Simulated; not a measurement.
Partial pair distribution functions of a relaxed model of amorphous C₇₂, broadened by 0.06 Å; density 2.31 g/cm³. Level of theory: PBE, scalar-relativistic without spin-orbit coupling (plane waves to 420 eV, PAW).

It comes from a melt-quench run on a machine-learned potential (CHGNet), relaxed afterwards by DFT. The hot cell started wider than the set density and was brought back towards it in steps. It is the lowest in DFT energy of 2 quenches. It is a model cell: composition and starting density were chosen by hand, and all elements were melted together. No dispersion term was used. A short ab initio anneal came between quench and relaxation. Its density started from a set value of 3.00 and ended at 2.31 g/cm³. The simulated quench (nominally 250 K/ps over its main leg) is rapid and tends to freeze in more defects than a deposited or slowly cooled glass has. One small periodic cell is one sample of the glass; other quenches scatter about these values. The volume was held where the preparation left it and the shape relaxed, at a PBE pressure of 2.2 GPa. Stress components on the final sampling reach 3.4 GPa. On a 2×2×2 Γ-centred mesh force components of up to 0.35 eV/Å stay, since the relaxation ran on one k-point at (1/4, 1/4, 1/4).

| r (Å) | g C-C |
|---|---|
| 1.10 | 0.01 |
| 1.20 | 0.09 |
| 1.30 | 1.06 |
| 1.40 | 5.29 |
| 1.50 | 3.19 |
| 1.60 | 0.42 |
| 1.70 | 0.02 |
| 1.80 | 0.00 |
| 1.90 | 0.00 |
| 2.00 | 0.00 |
| 2.10 | 0.01 |
| 2.20 | 0.19 |
| 2.30 | 0.92 |
| 2.40 | 1.99 |
| 2.50 | 2.18 |
| 2.60 | 1.19 |
| 2.70 | 0.74 |
| 2.80 | 0.77 |
| 2.90 | 0.73 |
| 3.00 | 0.70 |
| 3.10 | 0.65 |
| 3.20 | 0.62 |
| 3.30 | 0.67 |
| 3.40 | 0.53 |
| 3.50 | 0.83 |
| 3.60 | 1.27 |
| 3.70 | 1.66 |
| 3.80 | 1.66 |
| 3.90 | 1.21 |
| 4.00 | 0.99 |
| 4.10 | 1.10 |

Within 1.72 Å each C has 3.00 C neighbours on average.
